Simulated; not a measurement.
Si vacancy (V_Si) (metastable Si24 (Cmcm) host)

These are PBE, PAW (plane waves to 420 eV) values and carry that method's errors. Cell: 72 sites, 3×1×1; final energies on a 2×2×2 shifted mesh. Site at the start: the Si(1,4-fold) site. Finite-size and sampling errors can reach tenths of an eV here.  Spin–orbit coupling is left out. Each state is the lowest found from its start.

Formation energies E_f are those of the neutral cell. Chemical conditions: host crystal and elements as references (Δμ(Si) = 0.090 eV; only phases computed here count, gases as isolated molecules at 0 K). Reference phases: Si: silicon.

| charge | moment (μB) | largest move off a lattice site (Å) | E_f, host crystal and elements as references (eV) | above the lowest spin state (eV) |
|---|---|---|---|---|
| 0 | not spin-polarised | 0.45 | 3.33 | 0.00 |
| 0 | 0.0 | 0.44 | 3.33 | 0.00 |

Starting moments that weren't kept: charge 0 began with 2 μB and ended with 0.0.

No usable result was obtained for charge +2, +1, −1, −2.

Flagged in the runs: a host whose relaxation on this sampling wasn't shown to rest.

All states together cost roughly 100 core-minutes.
